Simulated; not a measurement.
**How the smallest direct gap on the k points sampled of HgF (I4/mmm, No. 139; cell taken from a computed entry) moves with the method**

No measured value is used here.

```csv
level (code),value (eV),cell (Å³/atom)
LDA,2.65,17.02
r²SCAN+rVV10,2.87,17.78
dielectric-dependent PBEsol hybrid,[?],18.42
PBE0,4.44,18.42
r²SCAN0,4.71,18.42
```

What belongs in the gaps?


- dielectric-dependent PBEsol hybrid, value (eV): 4.09

At these levels the smallest gap is indirect and lower: LDA 1.32, r²SCAN+rVV10 1.56, dielectric-dependent PBEsol hybrid 2.80, PBE0 3.07, r²SCAN0 3.27 eV. Computed values are for a static lattice. Spin–orbit coupling is included only where a level's name says +SOC; with heavier elements it mostly lowers gaps and can invert bands.  Values are at the PBEsol cell; LDA at the level's own equilibrium cell; r²SCAN+rVV10 at the level's own equilibrium cell. Cutoffs and k meshes differ between the levels. The program's density-functional and Hartree–Fock values are scalar-relativistic unless marked +SOC, with PAW data made under PBE.
